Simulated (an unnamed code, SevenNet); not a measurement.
For SnS2 (P6₃mc, No. 186; the 4H polytype, two layers per cell), the machine-learned potential SevenNet-0 (trained on PBE and PBE+U data) gives:

```
Item                    Value
-------------------  --------
lattice parameter a   3.713 Å
lattice parameter c  14.907 Å
```

Problem. What does LDA in the unnamed code (plane waves, PAW) give for the same quantities?

Solution. 
- lattice constant a: 3.631 Å (shrinks by 2.2 %)
- lattice parameter c: 11.427 Å (decreases by 23 %)

Changes are worked out from the printed values. SnS2 is layered, and the change in c is almost all in the van der Waals gaps between the layers. Neither LDA nor the PBE data behind SevenNet-0 includes a dispersion term, so c is far less certain than a at both levels.

Unless a cell is named, each level is at its own relaxed cell (SevenNet-0 29.66, LDA 21.74 Å³/atom).

Caveats: the relaxation could not lower the start's symmetry, so the cell can be a saddle point above a distorted one (SevenNet-0, LDA). The unnamed code's density-functional and Hartree–Fock values are scalar-relativistic unless marked +SOC, with PAW data made under PBE.

The unnamed code is a quantum-chemistry and plane-wave program.
